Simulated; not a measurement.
A. Ca in the fcc (Cu type) structure
B. Ge (diamond, Fd-3m)
C. Li in the bcc (W type) structure
D. TaC in the rock salt structure

### Question
Rank these crystals by volume expansion coefficient at 300 K, lowest first, as the quasi-harmonic free energy on PBEsol gives it.

### Answer
D (17.6 × 10⁻⁶ K⁻¹), B (20.7 × 10⁻⁶ K⁻¹), A (64.3 × 10⁻⁶ K⁻¹), C (130.2 × 10⁻⁶ K⁻¹)

 Spin-orbit coupling is not included. The runs of Ca (PBEsol), Li (PBEsol) noted for some cells that some bands missed the eigensolver's tolerance; how far this moves their values was not measured.

The crystal is held in this phase throughout; melting and phase transitions are not modelled.
